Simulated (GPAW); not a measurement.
How far to go with the plane-wave cutoff: WSi2 (I4mm, 3 atoms in the cell)

```
WSi2
1.0
   -1.60018     1.60018     3.90326
    1.60018    -1.60018     3.90326
    1.60018     1.60018    -3.90326
Si W
2 1
Direct
  0.67141   0.67141   0.00000
  0.33500   0.33500   0.00000
  0.00000   0.00000   0.00000
```

Level of theory: PBE, GPAW PAW datasets PBE (gpaw-data 1.0.1) (plane waves; GPAW).

Base settings: mode = pw; ecut = 550 eV; xc = PBE; kpts = 5 5 5; mesh shift (steps) = 0 0 0; occupations.name = methfessel-paxton; occupations.width = 0.1 eV; occupations.order = 0; nbands = -9; convergence.density = 1e-05 e/electron.

The second cell is the first with its lattice scaled by 0.98.

The mesh stays at the base's, so the ladder's end is converged at best in this setting alone.

Only quantities that move along the ladder and can be compared are tabulated.

The count of work is k-points × plane waves × bands × iterations; it is no time. 

The starting cell has typed, rounded lattice constants, without a prior relaxation at this level. Its lattice was rescaled by up to half a per cent. One atom was moved a little off its site on purpose. Spin polarisation is off. In the base run, with a pressure of about 6 GPa the cell is away from its equilibrium volume at this level. Without a gap this mesh is coarse (it stands for a supercell whose shortest vector is 16 Å).

| ecut | free energy less the last step's (meV/atom) | energy of the compressed cell less the first (meV/atom) | pressure (GPa) | count of work / last |
|---|---|---|---|---|
| 190 eV | 159.53 | 70.37 | 2.05 | 0.062 |
| 220 eV | 95.72 | 71.94 | 3.85 | 0.090 |
| 250 eV | 62.31 | 71.15 | 4.55 | 0.10 |
| 275 eV | 42.28 | 71.52 | 4.91 | 0.098 |
| 300 eV | 28.89 | 70.87 | 5.23 | 0.14 |
| 330 eV | 17.73 | 71.22 | 5.57 | 0.13 |
| 385 eV | 6.54 | 71.35 | 6.02 | 0.18 |
| 440 eV | 2.40 | 71.39 | 6.26 | 0.20 |
| 495 eV | 1.11 | 71.34 | 6.34 | 0.23 |
| 550 eV | 0.60 | 71.36 | 6.37 | 0.27 |
| 605 eV | 0.36 | 71.36 | 6.39 | 0.31 |
| 660 eV | 0.22 | 71.35 | 6.39 | 0.36 |
| 740 eV | 0.11 | 71.35 | 6.39 | 0.42 |
| 825 eV | 0.06 | 71.34 | 6.39 | 0.49 |
| 960 eV | 0.02 | 71.34 | 6.40 | 0.62 |
| 1100 eV | 0.01 | 71.34 | 6.40 | 0.77 |
| 1320 eV | 0.00 | 71.34 | 6.40 | 1.0 |

Coarsest ecut that holds the free energy within 2 meV/atom of the last step, with all finer ones: 495 eV, at 0.23 of the last step's count of work; the step before is off by 2.4 meV/atom.

Coarsest ecut that holds the pressure within 0.1 GPa of the last step, with all finer ones: 495 eV, at 0.23 of the last step's count of work; the step before is off by 0.14 GPa.

The energy difference between the two cells stays within 1 meV/atom of the last step's from 190 eV on, the total only from 550 eV on: much of the error is common to both cells and cancels.

At the lowest cutoff the pressure lies 4.3 GPa under the last step's, the usual sign of Pulay stress in an incomplete plane-wave basis.
